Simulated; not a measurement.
Consider a (110) superlattice of 13 layers of InSb and 3 of CdTe (both in the zinc blende type), in-plane lattice that of InSb; the cell holds In13Sb13Cd3Te3; the substrate's cell, relaxed on its own mesh, departs from cubic by 0.3 %.

These are PBE (plane waves to 420 eV, PAW) values and carry that method's errors. Scalar-relativistic, without spin–orbit coupling; with elements this heavy it can move edges by tenths of an eV. Its k-point mesh 7×5×1, Fermi–Dirac width 0.01 eV.

Predict its period and gap.

The period comes out as 37.56 Å and the in-plane lattice vector is 4.696 Å. The strain of bulk CdTe held on this lattice, in plane and along the normal is +0.37 and +0.11 %, then -0.18 % and the PBE gap of the superlattice over the mesh and listed points off it is under 0.05 eV.
